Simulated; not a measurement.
The parent structure is Al$_{2}$CdS$_{4}$ (space group I-4, No. 82; a = 5.5213 Å, c = 10.1538 Å). Axes: x, y, z lie along a, b, c of the conventional cell.

Computed with PBEsol (plane waves to 420 eV, PAW, no SOC).

One thing is altered: tensor shear ε_xz = +0.80 % (engineering shear γ = 0.0160); the atoms relax in the strained cell.

Problem. Predict the stress tensor and what it implies for the stiffness.

Solution. Stress of the strained cell less that of the base (GPa, compression positive):
```
   0.01    0.00   -0.53
   0.00    0.00    0.00
  -0.53    0.00    0.01
```

Then −Δσ/γ with γ = 2ε = 0.0160 gives relaxed-ion elastic constants: C55 ≈ 33 GPa.

Whether these cells are dynamically stable was not tested.

The program is a quantum-chemistry and plane-wave code.
